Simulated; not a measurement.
Fe on the Nb site in ferroelectric LiNbO3: one set of geometries, relaxed with PBE, evaluated (PAW, plane waves to 420 eV, 500 eV under r2SCAN) with PBE, r2SCAN.

Cell and caveats: 120-site cell; 2×2×2 Γ-centred k-points; start: the Nb site; charged states image-corrected; no Hubbard U; not converged in cell size; flagged in the runs: a host whose relaxation on this sampling wasn't shown to rest, a strain field that reaches the edge of the cell.

```json
[
 {"quantity": "host gap (eV)", "PBE": "3.53", "r2SCAN": "3.94"},
 {"quantity": "ε(+1/0) above the VBM (eV)", "PBE": "0.27", "r2SCAN": "0.17"},
 {"quantity": "ε(0/−1) above the VBM (eV), not thermodynamic with PBE or r2SCAN", "PBE": "1.63", "r2SCAN": "1.54"},
 {"quantity": "ε(−1/−2) above the VBM (eV), not thermodynamic with PBE or r2SCAN", "PBE": "1.58", "r2SCAN": "1.40"},
 {"quantity": "largest moment on one atom at charge +1 (μB)", "PBE": "1.42", "r2SCAN": "1.78"},
 {"quantity": "neutral formation energy against bcc Fe, ferromagnetic, bcc Nb (eV)", "PBE": "6.68", "r2SCAN": "7.28"},
 {"quantity": "largest moment on one atom at charge 0 (μB)", "PBE": "1.98", "r2SCAN": "2.20"},
 {"quantity": "largest moment on one atom at charge −1 (μB)", "PBE": "2.79", "r2SCAN": "3.02"},
 {"quantity": "largest moment on one atom at charge −2 (μB)", "PBE": "3.64", "r2SCAN": "3.82"}
]
```

PBE narrows the gap by 0.41 eV against r2SCAN, the highest level run, and puts the levels shown 0.12 eV higher above the valence-band maximum on average (from the rounded values).

The program is a first-principles code.
